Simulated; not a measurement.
Step 2 of the relaxation of Ta on the B site in zinc-blende BN, charge 0: positions (Å) and forces (eV/Å). Calculation: PBE, PAW (plane waves to 420 eV). 2×2×2 shifted k-points, spin-polarised from a moment of 2 μB. The relaxation began from the geometry relaxed at the charge before, with small random moves. Other starts of this defect can end lower.

```
64
Lattice="7.2497 0.0000 0.0000 0.0000 0.0000 -7.2497 0.0000 7.2497 0.0000" Properties=species:S:1:pos:R:3:forces:R:3 pbc="T T T"
Ta    -0.0279    -0.0076    -0.0045    0.1336    0.0760    0.0959
B     -0.0164     1.8564    -1.8834   -0.6935    0.3070    0.8325
B      1.8701     1.8643     0.0262   -0.3624    0.0992    0.2108
B      1.8672    -0.0136    -1.8568   -0.0848   -0.4239   -0.0965
N      0.9065     2.7268    -0.9040    0.0930   -0.1561   -0.1004
N      0.8923     0.9098    -2.7140    0.4668   -0.0011   -0.3129
N      2.7293     0.9131    -0.9096   -0.1421   -0.0078    0.2566
N      2.7178     2.7205    -2.7142    0.1216    0.0682   -0.1140
B      0.0118     3.6321     0.0018   -0.2647   -0.1622   -0.1262
B      0.0056     5.3985    -1.8507    1.1021   -0.0172   -0.3390
B      1.8821     5.3770    -0.0187   -0.6794    0.8578   -0.4304
B      1.8232     3.6278    -1.8201   -0.1691   -0.2699    0.1388
N      1.1065     6.1753    -1.0990    0.0338   -0.6991    0.1161
N      0.9203     4.4944    -2.7481   -0.4889    0.4154    0.0361
N      2.7405     4.5136    -0.9114    0.7049   -0.6150    0.1798
N      2.7602     6.3358    -2.7375   -0.1927    0.3902   -0.4938
B     -0.0140     0.0118    -3.6213    0.5217   -0.3066    0.0373
B      0.0071     1.8612    -5.4051    0.8789    0.1028    0.4180
B      1.8193     1.8345    -3.6254   -0.2021   -0.2312    0.4095
B      1.8634     0.0370    -5.3624   -0.4706   -0.0148   -0.8605
N      0.9208     2.7524    -4.4938   -0.5141    0.1258   -0.3537
N      1.0877     1.1009    -6.1623    0.4149   -0.0811    0.2440
N      2.7331     0.9159    -4.4955    0.7934   -0.0364    0.2994
N      2.7441     2.7631    -6.3360    0.4002   -0.3217   -0.0575
B      0.0090     3.6325    -3.6243   -0.2130   -0.2934    0.1059
B     -0.0202     5.3771    -5.3869   -0.4449    0.3742   -0.0040
B      1.8204     5.4255    -3.6259   -0.0455    0.2477   -0.0147
B      1.8338     3.6309    -5.4298   -0.4708    0.1910    0.0096
N      0.9026     6.3555    -4.5207    0.0067   -0.2859   -0.0077
N      0.9024     4.5377    -6.3532    0.3070   -0.2251    0.3963
N      2.7219     4.5344    -4.5308    0.0296   -0.0275    0.1374
N      2.7188     6.3442    -6.3444    0.2761    0.2495    0.2890
B      3.6218     0.0259     0.0095   -0.0099   -0.7360   -0.1604
B      3.6145     1.8122    -1.8216    0.0294    0.5106    0.1181
B      5.3675     1.8834    -0.0280    0.5607   -0.2139   -0.0682
B      5.3700     0.0197    -1.8613    0.4567    0.5361    0.1441
N      4.5030     2.7637    -0.9113   -0.5581    0.0557    0.1717
N      4.4914     0.9208    -2.7398    0.0144   -0.4369   -0.4916
N      6.1373     1.1069    -1.0862   -0.0807    0.1683   -0.6206
N      6.3333     2.7479    -2.7488    0.3548    0.2533   -0.2202
B      3.6232     3.6284     0.0103   -0.0397    0.1200   -0.3176
B      3.6271     5.4350    -1.8188    0.2159   -0.0806    0.1726
B      5.3664     5.3989     0.0325    0.4902   -0.5902    0.1129
B      5.4290     3.6343    -1.8124    0.1589    0.0740   -0.1686
N      4.5381     6.3369    -0.8974   -0.5654    0.4744   -0.0515
N      4.5296     4.5321    -2.7157    0.0243   -0.0030   -0.0046
N      6.3539     4.5306    -0.9120   -0.4076    0.0975    0.3911
N      6.3503     6.3580    -2.7245   -0.5333   -0.3292    0.1927
B      3.6207     0.0028    -3.6197   -0.0174   -0.0313    0.0421
B      3.6374     1.8198    -5.4214   -0.3318    0.1805   -0.1612
B      5.4295     1.8286    -3.6232    0.0302   -0.1531   -0.1255
B      5.3871    -0.0212    -5.3534    0.0953   -0.4661   -0.9907
N      4.5300     2.7195    -4.5264    0.0097   -0.0051    0.0239
N      4.5157     0.9190    -6.3478    0.3694   -0.1331    0.4489
N      6.3515     0.8961    -4.5272   -0.4916    0.4719    0.0380
N      6.3485     2.7268    -6.3307   -0.3251    0.1918   -0.4442
B      3.6266     3.6261    -3.6216   -0.0637   -0.0215    0.0697
B      3.6224     5.4305    -5.4203   -0.1767    0.1244   -0.2766
B      5.4316     5.4203    -3.6191   -0.0046    0.3788    0.2502
B      5.4248     3.6282    -5.4266    0.2751   -0.3655    0.1052
N      4.5013     6.3389    -4.4997   -0.2640    0.1922    0.4516
N      4.5036     4.4911    -6.3265   -0.4293    0.2502   -0.3561
N      6.3306     4.5014    -4.4906    0.5012   -0.1444   -0.0884
N      6.1426     6.1356    -6.1578   -0.1330    0.3013    0.9111
```

The cell's energy here lies 0.28 eV above the relaxed end, reached after 5 steps.
